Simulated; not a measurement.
Surface energy of the (0001) surface of WC-type MoN in its 1x1 cell (cut with top plane Mo, bottom plane N), outermost plane spacing 1.43 Å in the ideal cut, worked from total energies, which count from the potentials' own zero.

Method: LDA, at the PBE geometry (plane waves to 420 eV, PAW).

Set-up: 8 atoms, Mo4N4, 10.0 Å thick at the start (thin: gaps and levels are the slab's own); mesh 15x15x1; 0.1 eV smearing; dipole correction on; single point; on the structure that PBE left under its start's symmetry; no spin, no spin-orbit, no U.

```csv
quantity,value
"slab, Mo4N4",-20868.7160 eV
"bulk cell, MoN, on the slab's in-plane mesh",-5217.8045 eV
area of one face,7.141 Å²
```

Problem. What surface energy follows, as the mean over the slab's two faces?

Solution. the slab holds N = 4 bulk cells, so E(slab) − N·E(bulk) = 2.502 eV. Divided by 2A = 14.28 Å² this is 175.2 meV/Å², and with 1 eV/Å² = 16.02 J/m², γ = 2.81 J/m².
